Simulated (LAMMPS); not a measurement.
Fault surfaces of Al (fcc) on several planes, rigid shifts with relaxation along the normal.

Method: classical force field (static), pair style eam/fs, file Al_mm.eam.fs, run in LAMMPS.

| plane | largest on the first line | largest on the surface | first line along |
|---|---|---|---|
| (001) | 420 mJ/m² | 579 mJ/m² | [1-10] |
| (110) | 798 mJ/m² | 999 mJ/m² | [001] |
| (111) | 356 mJ/m² | 471 mJ/m² | [1-10] |
